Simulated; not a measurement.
Starting structure for Ni on the 1x1 (110) surface of rutile TiO2 (cut with top plane O), one in a 2x1 cell, started at the site 'over O at depth 1.2 Å'.

Host crystal: rutile TiO2, with a band gap (PBE, scalar-relativistic without spin-orbit coupling).

```yaml
crystal:
  lattice:
    - [5.92763, 0.00000, 0.00000]
    - [0.00000, 6.56689, 0.00000]
    - [0.00000, 0.00000, 31.50000]
  atoms:
    - { symbol: O, position: [0.00000, 0.00000, 0.29869] }
    - { symbol: O, position: [0.50000, 0.00000, 0.29869] }
    - { symbol: O, position: [0.25000, 0.68846, 0.33664] }
    - { symbol: O, position: [0.75000, 0.68846, 0.33664] }
    - { symbol: O, position: [0.25000, 0.31154, 0.33664] }
    - { symbol: O, position: [0.75000, 0.31154, 0.33664] }
    - { symbol: Ti, position: [0.00000, 0.50000, 0.34831] }
    - { symbol: Ti, position: [0.50000, 0.50000, 0.34831] }
    - { symbol: Ti, position: [0.25000, 0.00000, 0.33246] }
    - { symbol: Ti, position: [0.75000, 0.00000, 0.33246] }
    - { symbol: O, position: [0.00000, 0.00000, 0.38055] }
    - { symbol: O, position: [0.50000, 0.00000, 0.38055] }
    - { symbol: O, position: [0.00000, 0.50000, 0.40535] }
    - { symbol: O, position: [0.50000, 0.50000, 0.40535] }
    - { symbol: O, position: [0.25000, 0.19592, 0.44574] }
    - { symbol: O, position: [0.75000, 0.19592, 0.44574] }
    - { symbol: O, position: [0.25000, 0.80408, 0.44574] }
    - { symbol: O, position: [0.75000, 0.80408, 0.44574] }
    - { symbol: Ti, position: [0.00000, 0.00000, 0.43812] }
    - { symbol: Ti, position: [0.50000, 0.00000, 0.43812] }
    - { symbol: Ti, position: [0.25000, 0.50000, 0.45163] }
    - { symbol: Ti, position: [0.75000, 0.50000, 0.45163] }
    - { symbol: O, position: [0.00000, 0.50000, 0.48751] }
    - { symbol: O, position: [0.50000, 0.50000, 0.48751] }
    - { symbol: O, position: [0.00000, 0.00000, 0.51249] }
    - { symbol: O, position: [0.50000, 0.00000, 0.51249] }
    - { symbol: O, position: [0.25000, 0.69592, 0.55426] }
    - { symbol: O, position: [0.75000, 0.69592, 0.55426] }
    - { symbol: O, position: [0.25000, 0.30408, 0.55426] }
    - { symbol: O, position: [0.75000, 0.30408, 0.55426] }
    - { symbol: Ti, position: [0.00000, 0.50000, 0.56188] }
    - { symbol: Ti, position: [0.50000, 0.50000, 0.56188] }
    - { symbol: Ti, position: [0.25000, 0.00000, 0.54837] }
    - { symbol: Ti, position: [0.75000, 0.00000, 0.54837] }
    - { symbol: O, position: [0.00000, 0.00000, 0.59465] }
    - { symbol: O, position: [0.50000, 0.00000, 0.59465] }
    - { symbol: O, position: [0.00000, 0.50000, 0.61945] }
    - { symbol: O, position: [0.50000, 0.50000, 0.61945] }
    - { symbol: O, position: [0.25000, 0.18846, 0.66336] }
    - { symbol: O, position: [0.75000, 0.18846, 0.66336] }
    - { symbol: O, position: [0.25000, 0.81154, 0.66336] }
    - { symbol: O, position: [0.75000, 0.81154, 0.66336] }
    - { symbol: Ti, position: [0.00000, 0.00000, 0.65169] }
    - { symbol: Ti, position: [0.50000, 0.00000, 0.65169] }
    - { symbol: Ti, position: [0.25000, 0.50000, 0.66754] }
    - { symbol: Ti, position: [0.75000, 0.50000, 0.66754] }
    - { symbol: O, position: [0.00000, 0.50000, 0.70131] }
    - { symbol: O, position: [0.50000, 0.50000, 0.70131] }
    - { symbol: Ni, position: [0.25000, 0.18846, 0.73369] }
```

The numbers are results of PBE (plane waves to 420 eV, PAW), not measurements.

Model: 49-atom slab, 12.7 Å thick at the start under the adsorbate, 4x3x1 mesh, Fermi-Dirac 0.01 eV, dipole correction, 24 atoms held, the rest relaxed; symmetry of the start imposed; spin-polarised, no spin-orbit, no U, no dispersion correction. Held atoms (counted from 1): 1, 2, 3, 4, 5, 6, 7, 8, 9, 10, 11, 12, 13, 14, 15, 16, 17, 18, 19, 20, 21, 22, 23, 24.

Problem. Which atoms move most when this structure relaxes, how far, and what energy is gained?

Solution. the energy falls by 1.57 eV. The moment set at the start is not kept: the run ends with 0.0 μB a cell. At the end it is bonded to 2 O + Ti. In PBE it is, or lies within 0.03 eV of, the lowest of the starts that converged. Moves over a fifth of the largest (Å, atoms counted from 1):

```
atom    Δx    Δy    Δz
----  ----  ----  ----
Ni49  0.00  2.03  0.02
```

Path of the relaxation:

| step | E − E_final (eV) | largest force component (eV/Å) |
|---|---|---|
| 1 | 1.570 | 1.866 |
| 4 | 0.640 | 0.430 |
| 7 | 0.512 | 0.181 |
| 10 | 0.472 | 0.156 |
| 15 | 0.404 | 0.109 |
| 18 | 0.279 | 0.536 |
| 21 | 0.046 | 0.700 |
| 25 | 0.000 | 0.014 |
